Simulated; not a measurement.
Starting geometry of a relaxation of a model of amorphous Si₄₀O₂₀, as a machine-learned potential (CHGNet) left it. It is a model cell: composition and starting density were chosen by hand, and all elements were melted together. Formal charges leave 120 electrons over.

```yaml
crystal:
  lattice:
    - [10.28502, 0.00000, 0.00000]
    - [0.00000, 10.28502, 0.00000]
    - [0.00000, 0.00000, 10.28502]
  atoms:
    - { symbol: Si, position: [0.67664, 0.62922, 0.92343] }
    - { symbol: Si, position: [0.18188, 0.52811, 0.82658] }
    - { symbol: Si, position: [0.08455, 0.39903, 0.15793] }
    - { symbol: Si, position: [0.50482, 0.08715, 0.79920] }
    - { symbol: Si, position: [0.20645, 0.40622, 0.34620] }
    - { symbol: Si, position: [0.09651, 0.27956, 0.49349] }
    - { symbol: Si, position: [0.49802, 0.61097, 0.30523] }
    - { symbol: Si, position: [0.72591, 0.91001, 0.05451] }
    - { symbol: Si, position: [0.86302, 0.69495, 0.23710] }
    - { symbol: Si, position: [0.61141, 0.88796, 0.33399] }
    - { symbol: Si, position: [0.94472, 0.64893, 0.59601] }
    - { symbol: Si, position: [0.41686, 0.53406, 0.01431] }
    - { symbol: Si, position: [0.73794, 0.33662, 0.31492] }
    - { symbol: Si, position: [0.54651, 0.39640, 0.41652] }
    - { symbol: Si, position: [0.33937, 0.03380, 0.38363] }
    - { symbol: Si, position: [0.23196, 0.61811, 0.43534] }
    - { symbol: Si, position: [0.67028, 0.19676, 0.15537] }
    - { symbol: Si, position: [0.78887, 0.02407, 0.53621] }
    - { symbol: Si, position: [0.98584, 0.76441, 0.40466] }
    - { symbol: Si, position: [0.16482, 0.14994, 0.90657] }
    - { symbol: Si, position: [0.36648, 0.07809, 0.98456] }
    - { symbol: Si, position: [0.95306, 0.53357, 0.84014] }
    - { symbol: Si, position: [0.45357, 0.23823, 0.11686] }
    - { symbol: Si, position: [0.17216, 0.67062, 0.64781] }
    - { symbol: Si, position: [0.71358, 0.05487, 0.87981] }
    - { symbol: Si, position: [0.07562, 0.00081, 0.76231] }
    - { symbol: Si, position: [0.85840, 0.94865, 0.73875] }
    - { symbol: Si, position: [0.02721, 0.19354, 0.08301] }
    - { symbol: Si, position: [0.23393, 0.31458, 0.76713] }
    - { symbol: Si, position: [0.62121, 0.28384, 0.60927] }
    - { symbol: Si, position: [0.38345, 0.25778, 0.33113] }
    - { symbol: Si, position: [0.06026, 0.06302, 0.27147] }
    - { symbol: Si, position: [0.80430, 0.45494, 0.99312] }
    - { symbol: Si, position: [0.98937, 0.78595, 0.06572] }
    - { symbol: Si, position: [0.81428, 0.72477, 0.76598] }
    - { symbol: Si, position: [0.28013, 0.90564, 0.11489] }
    - { symbol: Si, position: [0.88038, 0.43321, 0.64630] }
    - { symbol: Si, position: [0.87682, 0.47625, 0.20888] }
    - { symbol: Si, position: [0.81665, 0.22727, 0.98753] }
    - { symbol: Si, position: [0.23790, 0.89394, 0.65347] }
    - { symbol: O, position: [0.69356, 0.91010, 0.46550] }
    - { symbol: O, position: [0.22456, 0.99807, 0.26265] }
    - { symbol: O, position: [0.06175, 0.14501, 0.41129] }
    - { symbol: O, position: [0.52028, 0.59640, 0.90779] }
    - { symbol: O, position: [0.38372, 0.66376, 0.40269] }
    - { symbol: O, position: [0.68372, 0.95603, 0.20708] }
    - { symbol: O, position: [0.27229, 0.57052, 0.95969] }
    - { symbol: O, position: [0.60696, 0.72932, 0.30512] }
    - { symbol: O, position: [0.13651, 0.84478, 0.07895] }
    - { symbol: O, position: [0.19661, 0.26740, 0.61602] }
    - { symbol: O, position: [0.13787, 0.72035, 0.35466] }
    - { symbol: O, position: [0.51793, 0.23178, 0.71788] }
    - { symbol: O, position: [0.27796, 0.98393, 0.52105] }
    - { symbol: O, position: [0.72826, 0.38752, 0.66693] }
    - { symbol: O, position: [0.89003, 0.91226, 0.05838] }
    - { symbol: O, position: [0.46519, 0.94953, 0.33915] }
    - { symbol: O, position: [0.43860, 0.60079, 0.15876] }
    - { symbol: O, position: [0.69720, 0.15503, 0.55255] }
    - { symbol: O, position: [0.44090, 0.37980, 0.03107] }
    - { symbol: O, position: [0.95792, 0.33331, 0.55109] }
```

Calculation: PBE, scalar-relativistic without spin-orbit coupling (plane waves to 420 eV, PAW). Sampling: the zone centre alone; Fermi-Dirac width 0.02 eV; no spin polarisation. The cell may change its volume, not its shape.

Bonds are counted up to Si-Si 2.60 Å, Si-O 2.08 Å, O-O 1.58 Å. Two cations that share two anions don't count as bonded, nor two that share one unless they lie closer than Si-Si 2.38 Å.

Task: What does the relaxation do?

Result: The energy falls by 100 meV/atom in 23 steps, and the largest force component goes from 1.57 to 0.023 eV/Å. Self-consistency was reached. The volume changes by -2.9 %, to 1056.9 Å³ (the energy change holds a step of up to some meV/atom where a fresh plane-wave basis is taken at the new cell). Stress components of up to 1.7 GPa stay. Mean coordination at one set of cut-offs (metal atoms count anions alone where O, N, F or Cl are present): Si 3.62 to 3.67, O 2.05 to 2.05. A later run seeded with moments lost them.

Task: How do the atoms move (Å, apart from the cell's own change and a common shift)?

Result: 
```json
[
 {"atom": "Si29", "dx": "-0.92", "dy": "-0.02", "dz": "0.29"},
 {"atom": "Si34", "dx": "0.37", "dy": "0.31", "dz": "-0.70"},
 {"atom": "Si8", "dx": "0.25", "dy": "-0.75", "dz": "-0.02"},
 {"atom": "Si9", "dx": "0.36", "dy": "0.10", "dz": "-0.65"},
 {"atom": "O46", "dx": "-0.32", "dy": "-0.52", "dz": "-0.40"},
 {"atom": "Si26", "dx": "0.17", "dy": "-0.59", "dz": "0.34"},
 {"atom": "O41", "dx": "0.42", "dy": "0.24", "dz": "-0.46"},
 {"atom": "Si40", "dx": "0.58", "dy": "0.19", "dz": "0.19"},
 {"atom": "Si19", "dx": "0.20", "dy": "0.29", "dz": "-0.47"},
 {"atom": "Si13", "dx": "-0.23", "dy": "0.26", "dz": "-0.44"},
 {"atom": "Si20", "dx": "-0.38", "dy": "-0.25", "dz": "0.25"},
 {"atom": "Si32", "dx": "0.01", "dy": "-0.37", "dz": "0.32"},
 {"atom": "Si28", "dx": "-0.29", "dy": "-0.23", "dz": "0.31"},
 {"atom": "O44", "dx": "-0.02", "dy": "0.43", "dz": "0.22"},
 {"atom": "Si25", "dx": "-0.18", "dy": "-0.40", "dz": "-0.01"},
 {"atom": "O48", "dx": "0.06", "dy": "-0.09", "dz": "0.42"},
 {"atom": "O55", "dx": "0.05", "dy": "0.08", "dz": "-0.41"},
 {"atom": "O50", "dx": "-0.29", "dy": "-0.07", "dz": "0.28"},
 {"atom": "Si11", "dx": "0.08", "dy": "0.18", "dz": "-0.34"},
 {"atom": "Si39", "dx": "-0.27", "dy": "-0.24", "dz": "0.08"},
 {"atom": "O43", "dx": "-0.07", "dy": "-0.22", "dz": "0.25"},
 {"atom": "Si21", "dx": "-0.14", "dy": "0.25", "dz": "-0.13"},
 {"atom": "Si7", "dx": "0.00", "dy": "-0.04", "dz": "0.31"},
 {"atom": "O49", "dx": "0.13", "dy": "0.26", "dz": "0.11"},
 {"atom": "Si17", "dx": "-0.19", "dy": "-0.17", "dz": "0.15"},
 {"atom": "Si12", "dx": "0.03", "dy": "0.25", "dz": "0.14"},
 {"atom": "O45", "dx": "0.00", "dy": "-0.01", "dz": "0.28"},
 {"atom": "O56", "dx": "0.17", "dy": "0.05", "dz": "0.22"},
 {"atom": "Si4", "dx": "-0.19", "dy": "-0.11", "dz": "-0.16"},
 {"atom": "O47", "dx": "0.01", "dy": "0.25", "dz": "0.10"},
 {"atom": "Si35", "dx": "0.04", "dy": "-0.14", "dz": "-0.23"},
 {"atom": "Si23", "dx": "-0.05", "dy": "0.25", "dz": "-0.09"},
 {"atom": "Si38", "dx": "0.11", "dy": "0.04", "dz": "-0.24"},
 {"atom": "Si36", "dx": "0.23", "dy": "-0.01", "dz": "0.13"},
 {"atom": "O60", "dx": "-0.21", "dy": "-0.14", "dz": "0.00"},
 {"atom": "O59", "dx": "0.04", "dy": "0.21", "dz": "-0.12"},
 {"atom": "O57", "dx": "0.05", "dy": "-0.01", "dz": "0.24"},
 {"atom": "Si3", "dx": "0.04", "dy": "-0.13", "dz": "-0.19"},
 {"atom": "Si2", "dx": "-0.01", "dy": "0.14", "dz": "0.19"},
 {"atom": "Si33", "dx": "-0.15", "dy": "-0.10", "dz": "-0.14"},
 {"atom": "O53", "dx": "0.15", "dy": "0.15", "dz": "0.10"},
 {"atom": "Si15", "dx": "0.15", "dy": "0.14", "dz": "0.08"},
 {"atom": "Si5", "dx": "-0.20", "dy": "-0.07", "dz": "0.05"},
 {"atom": "O42", "dx": "0.12", "dy": "0.08", "dz": "0.15"},
 {"atom": "O51", "dx": "0.18", "dy": "0.04", "dz": "-0.07"},
 {"atom": "Si6", "dx": "-0.13", "dy": "-0.09", "dz": "0.10"},
 {"atom": "Si18", "dx": "-0.14", "dy": "-0.02", "dz": "0.11"},
 {"atom": "Si1", "dx": "0.05", "dy": "0.17", "dz": "-0.03"},
 {"atom": "Si10", "dx": "0.06", "dy": "-0.09", "dz": "-0.13"},
 {"atom": "Si24", "dx": "0.09", "dy": "0.13", "dz": "0.06"},
 {"atom": "Si37", "dx": "0.08", "dy": "0.13", "dz": "-0.07"},
 {"atom": "Si31", "dx": "-0.06", "dy": "0.15", "dz": "-0.01"},
 {"atom": "Si22", "dx": "-0.01", "dy": "0.10", "dz": "0.12"},
 {"atom": "O58", "dx": "0.07", "dy": "0.08", "dz": "-0.09"},
 {"atom": "Si27", "dx": "0.06", "dy": "-0.11", "dz": "0.02"},
 {"atom": "O52", "dx": "0.00", "dy": "-0.06", "dz": "-0.09"},
 {"atom": "O54", "dx": "0.04", "dy": "0.09", "dz": "0.04"},
 {"atom": "Si30", "dx": "0.04", "dy": "0.10", "dz": "-0.03"},
 {"atom": "Si16", "dx": "-0.02", "dy": "-0.05", "dz": "0.07"},
 {"atom": "Si14", "dx": "0.01", "dy": "0.00", "dz": "0.01"}
]
```
